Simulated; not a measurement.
What biaxial strain +0.42 %, plane normal [111], relaxed out of plane does to KCl

The parent structure is KCl in the rock salt structure (space group Fm-3m, No. 225; a = 6.3814 Å). Axes: x, y, z lie along the cube axes.

One thing is altered: tensile biaxial strain of 0.42 % in the plane normal to [111], as in epitaxy on a mismatched substrate; the out-of-plane cell vector and the atoms relax.

Computed with PBE, no spin-orbit coupling. Settings: 9×9×9 k-points, 0.05 eV Fermi–Dirac smearing.

```tsv
quantity	base	changed	shift
volume per atom	32.48 Å³	32.63 Å³	+0.15 Å³
space group	Fm-3m (No. 225)	R-3m (No. 166)	–
shortest interatomic distance	6.030 bohr	6.039 bohr	+0.009 bohr
energy relative to the base (free energy F)	0 meV/atom	+0.1 meV/atom	+0.1 meV/atom
pressure (mean of the normal stresses, compression positive)	0.00 GPa	-0.07 GPa	-0.07 GPa
band gap	5.05 eV	5.02 eV	-0.025 eV
gap character	direct at Γ	direct at Γ	–
electron mass	0.45 mₑ (at Γ)	0.45 mₑ (at Γ)	–
valence-band top at Γ (three highest levels, from the VBM)	0.00, 0.00, 0.00 eV	0.00, -0.01, -0.01 eV	–
out-of-plane strain	–	-0.39 %	–
mean in-plane stress (compression positive)	–	-0.1 GPa	–
```

Final structure (turned so that z lies along the plane normal):

```xyz
2
Lattice="4.5313 0.0000 0.0000 2.2657 3.9242 0.0000 2.2657 -1.3081 3.6699" Properties=species:S:1:pos:R:3 pbc="T T T"
K      0.0000     0.0000     0.0000
Cl     2.2657     1.3081     1.8350
```

Cost of the whole job for the changed cell (relaxation, final SCF and bands): very roughly 10 core-seconds.

Effective masses come from finite differences of ±0.01 Å⁻¹. Whether these cells are dynamically stable was not tested. k-point labels follow each cell's own Brillouin zone.
